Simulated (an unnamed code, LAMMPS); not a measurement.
# Electronic dielectric constant ε∞ of corundum Ga2O3 (metastable phase): levels of theory against measurement

Reference value: 3.83 (measured, temperature not stated, no zero-point or thermal correction, mean of the two values across and the one along c; as tabulated in Stokey et al. (2021), arXiv:2108.12058).

```json
[
 {"level (code)": "ionic model cherry1995 (shell model, LAMMPS)", "value": "2.16", "cell (Å³/atom)": "9.18", "difference (%)": "-44"},
 {"level (code)": "LDA (unnamed code)", "value": "4.32 ± 0.02", "cell (Å³/atom)": "9.41", "difference (%)": "+12.8"},
 {"level (code)": "PBE (unnamed code)", "value": "4.52 ± 0.02", "cell (Å³/atom)": "10.06", "difference (%)": "+18.0"},
 {"level (code)": "PBEsol (unnamed code)", "value": "4.40 ± 0.02", "cell (Å³/atom)": "9.61", "difference (%)": "+14.9"},
 {"level (code)": "r²SCAN (unnamed code)", "value": "4.00", "cell (Å³/atom)": "9.64", "difference (%)": "+4.4"}
]
```

Closest of the ranked levels: r²SCAN (+4.4 %). Among them ionic model cherry1995 (-44 %) misses by most.

The measured value isn't corrected to a static lattice, so vibrations enter the comparison. For crystals that are not cubic the mean over three axes is given.  A ± on a computed value is a rough bar: the spread of its extrapolation, a floor set from checks against published values, or a statistical error. Values are at the level's own relaxed cell; PBEsol at the measured cell. Cutoffs differ between the levels. The unnamed code's density-functional and Hartree–Fock values are scalar-relativistic unless marked +SOC, with PAW data made under PBE.

Empirical potentials (ionic model cherry1995) are fitted to chosen data: where that held the value shown, agreement is built in, and what lay outside the fit can be far off.

Differences are worked out from the printed values.

The unnamed code is a program for electronic structure.
